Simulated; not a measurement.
A structure of TaSe2 on TaSe2 (TaSe2 trigonal-prismatic (1H); facing atoms over hollows or bridges) off equilibrium:

```
CELL_PARAMETERS angstrom
      3.43743     0.00000     0.00000
     -1.71871     2.97690     0.00000
      0.00000     0.00000    27.82000
ATOMIC_POSITIONS crystal
  Se 0.66667 0.33333 0.32351
  Ta 0.33333 0.66667 0.38390
  Se 0.66667 0.33333 0.44428
  Se 0.00000 0.00000 0.55572
  Ta 0.66667 0.33333 0.61610
  Se 0.00000 0.00000 0.67649
```

Level of theory: PBE (plane waves to 420 eV, PAW). No spin–orbit coupling; the runs are not spin-polarised. Its k-point mesh 15×15×1, Fermi–Dirac width 0.05 eV. A dipole correction is on.

**Question.** What forces act on the atoms (eV/Å, in the order given)?

**Answer.** 
| atom | Fx | Fy | Fz |
|---|---|---|---|
| Se1 | 0.000 | 0.000 | -0.159 |
| Ta2 | 0.000 | 0.000 | 0.057 |
| Se3 | 0.000 | 0.000 | -0.023 |
| Se4 | 0.000 | 0.000 | 0.021 |
| Ta5 | 0.000 | 0.000 | -0.027 |
| Se6 | 0.000 | 0.000 | 0.131 |
